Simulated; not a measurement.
# Worked example: self-consistent single point of Al2Cu (I4/mcm, 6 atoms in the cell) in the unnamed code

Method of the run: PBE, PAW files (plane waves; the unnamed code).

Input as run:

Unnamed-code input:
```yaml
crystal:
  lattice:
    - [-3.025290, 3.025290, 2.413791]
    - [3.025290, -3.025290, 2.413791]
    - [3.025290, 3.025290, -2.413791]
  atoms:
    - { symbol: Al, position: [0.841390, 0.658610, 0.500000] }
    - { symbol: Al, position: [0.158610, 0.341390, 0.500000] }
    - { symbol: Al, position: [0.658610, 0.158610, 0.817220] }
    - { symbol: Al, position: [0.341390, 0.841390, 0.182780] }
    - { symbol: Cu, position: [0.250000, 0.250000, 0.000000] }
    - { symbol: Cu, position: [0.750000, 0.750000, 0.000000] }
basis:
  ecutwfc: 420.0
kpoints:
  mp_grid: { grid: [7, 7, 7] }
hamiltonian:
  xc: pbe
  pseudopotentials: { paw: { folder: ./paw }, kind: paw }
scf:
  occupations: { method: cold, width: 0.136 }
output:
  forces: true
  eigenvalues: true
  stress: true
```

The program printed (abridged):

```
Pseudopotentials: kind: paw
Pseudopotential: Al, paw, valence charge 3
Pseudopotential: Cu, paw, valence charge 19
Crystal: 6 atoms, lattice volume = 88.368 Å³
Basis set: ecut = 420 eV, 1705 PW (Γ), exchange–correlation on 72×72×72 points (8 copies of the dense FFT grid, shifted against one another)
Bands: 31, of which v1, the nominal top of the filled ones, is band 25 counted from 1 (24 counted from 0)
Symmetry: 16 space group operations
Space group: I4/mcm (ITA 140), of the structure as read, at distance tolerance 4.5e-5 Å
k-points: 40 of 343
Initial density: superposition of atomic densities (chi_scale 0.1, normalization cell, long waves kept (reshape's long-wave potential 0.00 eV rms))
Initial wavefunctions: pseudopotential atomic-orbital guess
Eigensolver: davidson
Functional: x = pbe(κ = 0.804, μ = 0.2195149727645171), c = pbe(β = 0.06672455060314922)
SCF iter   1: F=—  HF=-15408.712963 eV  |F-HF|=—  |Δ(HF+E_count)|=         —  Δρ=3.59e-1  dr2=8.54e1  ethr=3.10e-3  ⟨swp⟩=7.5  Hψ=5927  notcnv=0
all-band conjugate gradients solve this SCF's bands
preconditioner: auto → Kerker (q_TF=auto, 2.481 Å⁻¹)
SCF iter   2: F=—  HF=-15402.708456 eV  |F-HF|=—  |Δ(HF+E_count)|=    6.00e0  S|Δr|=    0.00e0  Δρ=1.07e-1  dr2=9.87e0  ethr=3.10e-3  ⟨swp⟩=2.3  Hψ=2779  notcnv=0  defer=44
SCF iter   3: F=—  HF=-15401.690233 eV  |F-HF|=—  |Δ(HF+E_count)|=    1.02e0  S|Δr|=    0.00e0  Δρ=5.23e-2  dr2=2.70e0  ethr=3.10e-3  ⟨swp⟩=2.0  Hψ=1737  notcnv=0  defer=41
SCF iter   4: F=—  HF=-15401.399842 eV  |F-HF|=—  |Δ(HF+E_count)|=   2.90e-1  S|Δr|=    0.00e0  Δρ=1.59e-2  dr2=3.59e-1  ethr=3.10e-3  ⟨swp⟩=2.2  Hψ=1815  notcnv=0  defer=41
SCF iter   5: F=—  HF=-15401.348931 eV  |F-HF|=—  |Δ(HF+E_count)|=   5.09e-2  S|Δr|=    0.00e0  Δρ=1.46e-3  dr2=2.83e-3  ethr=7.18e-4  ⟨swp⟩=2.4  Hψ=2180  notcnv=0  defer=43
SCF iter   6: F=—  HF=-15401.350787 eV  |F-HF|=—  |Δ(HF+E_count)|=   1.86e-3  S|Δr|=    0.00e0  Δρ=7.03e-4  dr2=7.72e-4  ethr=5.65e-6  ⟨swp⟩=2.0  Hψ=2092  notcnv=0  defer=43
SCF iter   7: F=—  HF=-15401.350588 eV  |F-HF|=—  |Δ(HF+E_count)|=   1.99e-4  S|Δr|=    0.00e0  Δρ=1.27e-4  dr2=1.66e-5  ethr=1.54e-6  ⟨swp⟩=2.1  Hψ=1762  notcnv=0  defer=43
SCF iter   8: F=—  HF=-15401.350579 eV  |F-HF|=—  |Δ(HF+E_count)|=   9.17e-6  S|Δr|=    0.00e0  Δρ=1.84e-5  dr2=2.43e-7  ethr=3.31e-8  ⟨swp⟩=2.0  Hψ=2193  notcnv=0  defer=43
SCF iter   9: F=-15401.350580 eV  HF=-15401.350580 eV  |F-HF|=7.21e-9  |Δ(HF+E_count)|=   1.79e-6  S|Δr|=    0.00e0  Δρ=4.94e-6  dr2=1.67e-8  ethr=2.00e-10  ⟨swp⟩=9.1  Hψ=5284  notcnv=0
SCF 1 converged in 9 iterations: F = -15401.350580 eV  dr2 = 1.67e-8
SCF converged after 9 iterations
Stability not checked (fill_not_monotonic)
Free energy (F): -15401.350580 eV
Harris-Foulkes:  -15401.350580 eV  (|F-HF|=7.21e-9)
Internal energy: -15401.358600 eV  (E = F + TS)
E sigma→0 (E₀):  -15401.353254 eV
Entropy (-TS):   0.008020 eV (1.337 meV/atom)
Fermi energy:    10.444967 eV
--- Per-component energies (eV) ---
  E_band       = -930.663675
  E_kinetic    = 617.138110
  E_local      = -13349.652442  (includes V_loc(G=0)·N_el)
  E_nonlocal   = 1805.450613
  E_hartree    = 5887.551255
  E_xc         = -291.438330
  E_vxc        = -298.500503  (∫ρ·V_xc dr)
  E_paw        = -5498.318001  (= ΣΔE_a)
  E_vpaw       = -1480.218095  (= ΣTr[D̂ρ^β])
  E_aug_tail   = 0.001919  (compensation charges beyond the density's cutoff)
  E_ewald      = -4572.091723
  E_smearing   = 0.008020  (= −TS)
  E_closure    = 0.000000  (closes the sum)
  Σ components = -15401.350580   (vs F -15401.350580, Δ=0.00e0)
--- Forces (eV/Å), atoms counted from 1 ---
  atom   1  Al    -0.04582760     0.04582760     0.00000000
  atom   2  Al     0.04582760    -0.04582760     0.00000000
  atom   3  Al    -0.04582760    -0.04582760     0.00000000
  atom   4  Al     0.04582760     0.04582760     0.00000000
  atom   5  Cu     0.00000000     0.00000000     0.00000000
  atom   6  Cu     0.00000000    -0.00000000     0.00000000
  max |Σ_I F_I| component: 6.94e-18 eV/Å
--- Stress (GPa, compression-positive) ---
        0.336821       0.000000       0.000000
        0.000000       0.336821       0.000000
        0.000000       0.000000       3.422337
  P = ⅓ Tr σ = 1.3653 GPa (13.653 kbar)
  The stress holds the Pulay correction. Without it, at fixed plane waves, as pw.x and ABINIT print it: P = 1.3150 GPa
--- Band table (eV; the first three rows and the last of 40) ---
  k-point 0: bands = ["-103.3287", "-103.3185", "-60.7065", "-60.7065", "-60.6968", "-60.6968", "-60.6887", "-60.5826", "-0.4388", "5.0308", "5.2590", "5.2621", "5.2621", "6.1902", "6.3418", "6.6453", "6.9602", "7.2345", "7.2345", "7.3958", [...]
  k-point 1: bands = ["-103.3287", "-103.3185", "-60.7065", "-60.7065", "-60.6968", "-60.6967", "-60.6887", "-60.5826", "-0.2716", "4.7024", "5.2251", "5.2347", "5.3143", "6.1000", "6.3702", "6.4937", "6.5641", "6.8262", "7.2331", "7.2345", [...]
  k-point 2: bands = ["-103.3288", "-103.3185", "-60.7065", "-60.7065", "-60.6968", "-60.6967", "-60.6887", "-60.5826", "0.2261", "3.5004", "5.1444", "5.3069", "5.4498", "5.9540", "6.1509", "6.2704", "6.4489", "6.7481", "7.2301", "7.2346", "8.0442", [...]
  k-point 39: bands = ["-103.3288", "-103.3185", "-60.7066", "-60.7066", "-60.6967", "-60.6967", "-60.6887", "-60.5826", "2.4762", "3.4570", "3.5902", "4.4464", "5.1461", "5.4563", "5.5563", "6.0242", "6.0869", "6.2946", "6.3082", "6.6155", [...]
```

The run converged in 9 iterations.

The starting cell comes from a database of computed structures (which also holds hypothetical and non-ambient phases and stackings), without a prior relaxation at this level. Its lattice was rescaled by a random factor within 2.5 % of one. Spin polarisation is off. The unnamed code's pressure includes its estimate of the finite-basis (Pulay) stress.
